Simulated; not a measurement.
hypothetical litharge-type (P4/nmm) monolayer of SnSe, not the known puckered GeS-type layer, under uniaxial strain xx, other axes clamped: electron conductivity mass by PBEsol, rigid bands (plane waves, PAW, scalar-relativistic). The unloaded cell, whose axes the loads refer to:

```xyz
4
Lattice="5.0826 0.0000 0.0000 0.0000 5.0826 0.0000 0.0000 0.0000 18.7963" Properties=species:S:1:pos:R:3 pbc="T T T"
Sn     2.5413     0.0000    10.6209
Sn     0.0000     2.5413     8.1755
Se     0.0000     0.0000     9.3982
Se     2.5413     2.5413     9.3982
```

| uniaxial strain xx, other axes clamped (%) | electron conductivity mass (mₑ) |
|---|---|
| -2 | 1.10 |
| 0 | 0.939 |
| 2 | ? |
| 4 | 0.616 |

Task: Fit a straight line to ln(electron conductivity mass) against the load over the rows given, and predict the row at 2 %.

Result: The means are x̄ = 0.667 % and ȳ = -0.1507; Σ(x − x̄)(y − ȳ) = -1.827 and Σ(x − x̄)² = 18.67, so the slope is -9.79 % per % of strain, and the rows given lie within 2.3 % of the line. At 2 % the line gives 0.755 mₑ; the calculation gives 0.752 mₑ, 0.38 % from it.

Masses are for dilute carriers at 300 K, harmonic means over directions unless an axis is named. Spin-orbit coupling is left out. The structure type is held at every load. Geometry: cell and atoms relaxed with PBEsol.
